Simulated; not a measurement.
Abridged output:

```
Relaxation: its limit of steps is 50 (relax.max_steps)
Pseudopotential: Ge, paw, valence charge 14
Pseudopotential: O, paw, valence charge 6
Crystal: 6 atoms, lattice volume = 57.223 Å³
Basis set: ecut = 500 eV, 1463 PW (Γ), exchange–correlation on 144×144×96 points (64 copies of the dense FFT grid, shifted against one another)
Bands: 32, of which v1, the nominal top of the filled ones, is band 26 counted from 1 (25 counted from 0)
Symmetry: 8 space group operations
k-points: 150 of 704
Functional: x = r2scan, c = r2scan; τ floored in thin density (d = 2e-4 eV/Å³)
SCF iter   1: F=—  HF=-10880.482636 eV  |F-HF|=—  |Δ(HF+E_count)|=         —  Δρ=1.15e-2  dr2=4.13e-2  dr2_τ=3.05e-1  ethr=1.77e-3  ⟨swp⟩=6.0  Hψ=19587  notcnv=0
SCF iter   2: F=—  HF=-10880.612219 eV  |F-HF|=—  |Δ(HF+E_count)|=   1.30e-1  Δρ=6.73e-3  dr2=1.49e-2  dr2_τ=6.83e-4  ethr=7.93e-5  ⟨swp⟩=2.0  Hψ=10544  notcnv=0  defer=266
SCF 1 converged in 8 iterations: F = -10880.612289 eV  dr2 = 4.55e-11
relax step   1: F+E_penalty+E_count = -10880.61228861 eV  Δ(F+E_penalty+E_count) = +0.000e0 eV  max|allowed force component| = 1.760e-1 eV/Å  Δτ_max = 0.0000 Å  (8 SCF iters, accepted)
Crystal: 6 atoms, lattice volume = 57.223 Å³
SCF iter   1: F=—  HF=-10880.614740 eV  |F-HF|=—  |Δ(HF+E_count)|=         —  Δρ=2.54e-3  dr2=8.02e-4  dr2_τ=1.85e-2  ethr=1.39e-6  ⟨swp⟩=2.0  Hψ=14890  notcnv=0  defer=266
SCF iter   2: F=—  HF=-10880.615897 eV  |F-HF|=—  |Δ(HF+E_count)|=   1.16e-3  Δρ=1.34e-3  dr2=2.89e-4  dr2_τ=2.69e-5  ethr=1.39e-6  ⟨swp⟩=2.0  Hψ=7555  notcnv=0  defer=266
SCF 2 converged in 7 iterations: F = -10880.615935 eV  dr2 = 4.21e-10
relax step   2: F+E_penalty+E_count = -10880.61593535 eV  Δ(F+E_penalty+E_count) = -3.647e-3 eV  max|allowed force component| = 1.058e-1 eV/Å  Δτ_max = 0.0104 Å  (7 SCF iters, accepted)
Crystal: 6 atoms, lattice volume = 57.223 Å³
SCF iter   1: F=—  HF=-10880.614273 eV  |F-HF|=—  |Δ(HF+E_count)|=         —  Δρ=4.60e-3  dr2=2.54e-3  dr2_τ=6.02e-2  ethr=5.05e-5  ⟨swp⟩=3.8  Hψ=11362  notcnv=0  defer=266
SCF iter   2: F=—  HF=-10880.618075 eV  |F-HF|=—  |Δ(HF+E_count)|=   3.80e-3  Δρ=2.42e-3  dr2=9.17e-4  dr2_τ=8.56e-5  ethr=4.88e-6  ⟨swp⟩=2.0  Hψ=9034  notcnv=0  defer=266
SCF 3 converged in 8 iterations: F = -10880.618220 eV  dr2 = 1.96e-10
relax step   3: F+E_penalty+E_count = -10880.61822049 eV  Δ(F+E_penalty+E_count) = -2.285e-3 eV  max|allowed force component| = 4.469e-4 eV/Å  Δτ_max = 0.0188 Å  (8 SCF iters, accepted)
Crystal: 6 atoms, lattice volume = 57.223 Å³
[...]
SCF converged after 2 iterations
Free energy (F): -10880.618220 eV
Internal energy: -10880.618220 eV  (E = F + TS)
E sigma→0 (E₀):  -10880.618220 eV
Fermi energy:    10.635971 eV
--- Forces (eV/Å), atoms counted from 1 ---
  atom   1  Ge    -0.00000000     0.00000000     0.00000000
  atom   2  Ge    -0.00000000     0.00000000     0.00000000
  atom   3  O      0.00027821    -0.00044855     0.00000000
  atom   4  O      0.00027821     0.00044855     0.00000000
  atom   5  O     -0.00027821    -0.00044855     0.00000000
  atom   6  O     -0.00027821     0.00044855     0.00000000
--- Stress (GPa, compression-positive) ---
       -7.626939       0.000000       0.000000
        0.000000      -3.964971       0.000000
        0.000000       0.000000      -4.253199
  P = ⅓ Tr σ = -5.2817 GPa (-52.817 kbar)
--- Relaxed structure (3 steps of the walk, 3 accepted, 0 SCFs on fresh bases) ---
  atoms:
    - { symbol: Ge, position: [1.9187892083881702e-19, -6.555223532257536e-20, 0.0] }
    - { symbol: Ge, position: [0.5, 0.5000000000000001, 0.5] }
    - { symbol: O, position: [0.31155681564565657, 0.3026617697142206, 0.0] }
    - { symbol: O, position: [0.8115568156456566, 0.19733823028577943, 0.5] }
    - { symbol: O, position: [0.18844318435434337, 0.8026617697142207, 0.5] }
    - { symbol: O, position: [0.6884431843543434, 0.6973382302857795, 0.0] }
```

**Question.** What was computed, and what are the main results?

**Answer.** GeO2, 6 atoms in the cell, with the program, r2SCAN, PAW, cutoff 500 eV, no spin-orbit coupling. The last SCF converged to F = -10880.618220 eV, or -1813.4364 eV per atom, at a pressure of -5.28 GPa. The total energy compares only with runs of the same code, potentials and settings.

The cells carry an imposed strain or load. Stability against distortions was not tested. The cell was made from GeO2 in the rutile structure (space group P4_2/mnm, No. 136) by this change: uniaxial strain ε_xx = +2.49 %.

Keys are those of the program.
